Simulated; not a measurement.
The reference is BN in the zinc blende structure (space group F-43m, No. 216; a = 3.6247 Å).

Level of theory: PBE (plane waves to 420 eV, PAW, no spin-orbit coupling).

One change was made to it. Results:

| quantity | base | after |
|---|---|---|
| shortest interatomic distance | 1.570 Å | 1.559 Å |
| smallest direct gap | 8.79 eV | 8.89 eV |

### Question
Which of these changes matches the shifts?
A. pressure 7.5 GPa
B. pressure 0.7 GPa
C. pressure 0.3 GPa
D. pressure −2 GPa

### Answer
A, pressure 7.5 GPa. It shrinks the lattice constant to 3.6012 Å. For comparison, the lattice constant in the other runs: pressure 0.7 GPa gives 3.6224 Å; pressure −2 GPa gives 3.6313 Å; pressure 0.3 GPa gives 3.6237 Å.

Load acts through the strain it causes; cell and atoms are relaxed under it. Whether these cells are dynamically stable was not tested. Competing high-pressure phases were not computed.

The program is a quantum-chemistry and plane-wave code.
